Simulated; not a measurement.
zinc blende GaAs, (001) cell, strained to AlP (held in plane at the lattice of AlP): strain -4.13 and -4.13 % in plane, +3.32 % along the normal after relaxing.

```yaml
crystal:
  lattice:
    - [3.89517, 0.00000, 0.00000]
    - [0.00000, 3.89517, 0.00000]
    - [0.00000, 0.00000, 5.93654]
  atoms:
    - { symbol: Ga, position: [0.00000, 0.00000, 0.00000] }
    - { symbol: As, position: [0.50000, 0.00000, 0.25000] }
    - { symbol: Ga, position: [0.50000, 0.50000, 0.50000] }
    - { symbol: As, position: [0.00000, 0.50000, 0.75000] }
```

Methods: PBE (plane waves to 420 eV, PAW); r2SCAN (plane waves to 500 eV, PAW); PBE with spin-orbit coupling (plane waves to 420 eV, PAW); HSE06 (plane waves to 420 eV, PAW); HSE06 with spin-orbit coupling (plane waves to 420 eV, PAW). Geometries and values that name no level are of the first. Values not marked SOC have no spin–orbit coupling; PBE gaps are too small against experiment. Its k-point mesh 8×8×5, Fermi–Dirac width 0.01 eV. HSE06 ran on meshes of its own (5×5×4, 4×4×3); its edges and gaps are taken over the mesh and over extra points off it, mostly where PBE has its edges.

All levels ran on one geometry.

```csv
level,mesh,gap (eV),valence edge over the mean potential (eV),conduction edge (eV)
PBE,8×8×5,0.33,2.11,2.45
r2SCAN,8×8×5,0.82,1.88,2.70
HSE06,5×5×4,___,___,___
PBE+SOC,8×8×5,0.22,2.22,2.45
HSE06+SOC,4×4×3,___,___,___
```

Problem. Some entries are withheld; supply them.

Solution. 
- HSE06, gap (eV): 1.22
- HSE06, valence edge over the mean potential (eV): 1.72
- HSE06, conduction edge (eV): 2.94
- HSE06+SOC, gap (eV): 1.13
- HSE06+SOC, valence edge over the mean potential (eV): 1.84
- HSE06+SOC, conduction edge (eV): 2.96
